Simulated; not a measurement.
Base system: TaN in the rock salt structure (space group Fm-3m, No. 225; a = 4.418 Å; relaxed with 0.1 eV smearing). Axes: x, y, z lie along the cube axes.

Structures relaxed with PBE, PAW, 420 eV (spin-orbit coupling left out).

Base:

Simulated powder pattern, Cu Kα1, λ = 1.54056 Å (kinematic, ideal powder, no thermal factors, no anomalous dispersion; the 8 strongest lines at most, above 2 %, up to 2θ = 90°):

| 2θ (°) | I/Imax (%) | hkl |
|---|---|---|
| 35.16 | 100 | (111) |
| 40.82 | 67 | (200) |
| 59.10 | 45 | (220) |
| 70.66 | 44 | (311) |
| 74.32 | 15 | (222) |
| 88.45 | 7.7 | (400) |

After one change:

Simulated powder pattern, Cu Kα1, λ = 1.54056 Å (kinematic, ideal powder, no thermal factors, no anomalous dispersion; the 8 strongest lines at most, above 2 %, up to 2θ = 90°):

```tsv
2θ (°)	I/Imax (%)
34.28	100
34.51	98
34.87	96
35.60	91
39.53	92
40.63	85
41.10	82
57.32	31
```

Question: Which change produced these results?
A. tensor shear ε_yz = +0.16 %
B. isotropic strain +3.04 %
C. strain tensor (xx, yy, zz, yz, xz, xy) = (−0.61, +0.52, +3.16, +1.03, −0.52, +1.72) %
D. tensor shear ε_xz = −1.08 %

Answer: C, strain tensor (xx, yy, zz, yz, xz, xy) = (−0.61, +0.52, +3.16, +1.03, −0.52, +1.72) %. Its volume per atom is 11.10 Å³ against 10.78 Å³, and its space group is P-1 (No. 2).

No phonon test of stability was made. All final runs are without spin polarisation. This is not the structure that TaN has at room temperature and ambient pressure.
